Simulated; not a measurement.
# Thickness series in MoSe2

Consider MoSe$_{2}$ in the 2H-MoS2 type structure (space group P6_3/mmc, No. 194; a = 3.277 Å, c = 12.731 Å; layered, stacked along the Cartesian z axis).

Free-standing slabs (3 atom(s) a layer) normal to the stacking axis with 15 Å of vacuum; in-plane cell relaxed.

All numbers come from PBE-D3(BJ)/PAW, no SOC, earlier PAW set.

Computed cases, in order: 1 layer; 2 layers; 3 layers; 4 layers.

Problem. Between which two neighbouring cases does the gap turn between direct and indirect?

Solution. Between 1 layer (1.55 eV, direct at K) and 2 layers (1.10 eV, indirect, Γ → K–Γ (47 % along)). The whole series: 1 layer: 1.55 eV, direct at K; 2 layers: 1.10 eV, indirect, Γ → K–Γ (47 % along); 3 layers: 0.92 eV, indirect, Γ → K–Γ (45 % along); 4 layers: 0.85 eV, indirect, Γ → K–Γ (45 % along).

No phonon test of stability was made. Labels are those of the standard path for the cell's own space group.
